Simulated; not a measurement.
This concerns the energy change from cell B to cell A (H + O put in, in a slab cell with four atoms a plane). Reaction: cell B + H2O (gas) → cell A + 1/2 H2 (gas). Negative: the products are lower in energy.

Cell A: a slab of Ag (fcc, Fm-3m) cut along (111), 18 atoms, hexagonal cell of 5.87 Å (29.8 Å²), symmetry P3m1 within 0.02 Å, 9.6 Å thick under 16 Å of vacuum, in-plane vectors held at the crystal's; planes from bottom to top: Ag4 × 4 | O | H, its two faces unlike (dipole correction applied); added, foreign or displaced atoms, above the top plane: OH bound through O to 3 Ag at 2.30 Å; spin state with PBE: run without spin, k-point mesh 9×9×1.
```
Ag16HO
1.0
    5.86684     0.00000     0.00000
    2.93342     5.08083     0.00000
    0.00000     0.00000    25.53856
Ag O H
16 1 1
Cartesian
 -0.00271  -0.00156   8.01318
  2.93613  -0.00156   8.01318
  1.46671   2.54356   8.01318
  4.40013   2.54043   8.03227
  1.46671   0.84681  10.38127
  4.40013   0.84018  10.40228
  2.92768   3.39055  10.40228
  5.87258   3.39055  10.40228
  5.88016   1.68594  12.75719
  2.92011   1.68594  12.75719
  7.33355   4.23404  12.82282
  4.40013   4.24941  12.75719
 -0.05120  -0.02955  15.16462
  2.98462  -0.02955  15.16462
  1.46671   2.59956  15.16462
  4.40013   2.54043  15.04192
  1.46671   0.84683  16.65738
  1.46671   0.84688  17.62888
```

Cell B: a slab of Ag (fcc, Fm-3m) cut along (111), 16 atoms, hexagonal cell of 5.87 Å (29.8 Å²), symmetry P-3m1 within 0.02 Å, 7.1 Å thick under 16 Å of vacuum, in-plane vectors held at the crystal's; planes from bottom to top: Ag4 × 4; all atoms within 0.5 Å of the crystal's sites, so no reconstruction; spin state with PBE: run without spin, k-point mesh 9×9×1.
```yaml
crystal:
  lattice:
    - [5.86684, 0.00000, 0.00000]
    - [2.93342, 5.08083, 0.00000]
    - [0.00000, 0.00000, 23.18539]
  atoms:
    - { symbol: Ag, position: [0.00000, 0.00000, 0.34617] }
    - { symbol: Ag, position: [0.50000, 0.00000, 0.34617] }
    - { symbol: Ag, position: [0.00000, 0.50000, 0.34617] }
    - { symbol: Ag, position: [0.50000, 0.50000, 0.34617] }
    - { symbol: Ag, position: [0.16667, 0.16667, 0.44893] }
    - { symbol: Ag, position: [0.66667, 0.16667, 0.44893] }
    - { symbol: Ag, position: [0.16667, 0.66667, 0.44893] }
    - { symbol: Ag, position: [0.66667, 0.66667, 0.44893] }
    - { symbol: Ag, position: [0.83333, 0.33333, 0.55107] }
    - { symbol: Ag, position: [0.33333, 0.33333, 0.55107] }
    - { symbol: Ag, position: [0.83333, 0.83333, 0.55107] }
    - { symbol: Ag, position: [0.33333, 0.83333, 0.55107] }
    - { symbol: Ag, position: [0.00000, 0.00000, 0.65383] }
    - { symbol: Ag, position: [0.50000, 0.00000, 0.65383] }
    - { symbol: Ag, position: [0.00000, 0.50000, 0.65383] }
    - { symbol: Ag, position: [0.50000, 0.50000, 0.65383] }
```

Reference: an isolated H2 molecule (singlet) in a box of 11 × 11 × 13 Å.

Reference: an isolated H2O molecule (singlet) in a box of 11 × 13 × 13 Å.

Plane-wave PAW calculations with the program, its PAW set soft_1, cutoff 420 eV, 500 eV for r2SCAN. The structures are at rest with PBE, within the held lattices; other levels are single points on them. Neutral cells; Fermi-Dirac smearing of at most 0.10 eV in the solids, energies taken to zero width. The lattices are those relaxed with PBE, so at other levels the solids can be strained, which adds to the spread. A dispersion term (D3(BJ), or D4 for r2SCAN) was computed beside these levels and is taken off wherever the name lacks it. No zero-point or thermal terms. No structure search was made; lower ones may exist. No correction for cell size. Cell A has symmetry P3m1 within 0.02 Å and got no random move, so less symmetric positions, which may lie lower, weren't tried.

**Question.** What value does r2SCAN give?

**Answer.** 0.36 eV, for cell B + H2O (gas) → cell A + 1/2 H2 (gas).

**Question.** How does the value move with the functional?

**Answer.** 
```
Level  value (eV)  less r2SCAN
-----  ----------  -----------
PBE          0.68         0.32
```

The levels shown span 0.32 eV, from r2SCAN (0.36) to PBE (0.68).
